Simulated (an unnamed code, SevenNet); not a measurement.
LaCl3 (P6₃/m, No. 176; structure not from a measured cell): properties by level of theory

```csv
level (code),lattice parameter a (Å),c axis length (Å)
SevenNet-0 (SevenNet),7.615,4.360
LDA (unnamed code),7.314,4.279
PBEsol (unnamed code),7.437,4.315
PBE-D3(BJ) (unnamed code),7.445,4.359
PBE-D4 (unnamed code),7.460,4.363
r²SCAN-D4 (unnamed code),7.490,4.380
```

Caveats: the relaxation could not lower the start's symmetry, so the cell can be a saddle point above a distorted one (SevenNet-0, LDA, PBEsol, PBE-D3(BJ), PBE-D4, r²SCAN-D4). The unnamed code's density-functional and Hartree–Fock values are scalar-relativistic unless marked +SOC, with PAW data made under PBE.

The unnamed code is a quantum-chemistry and plane-wave program.
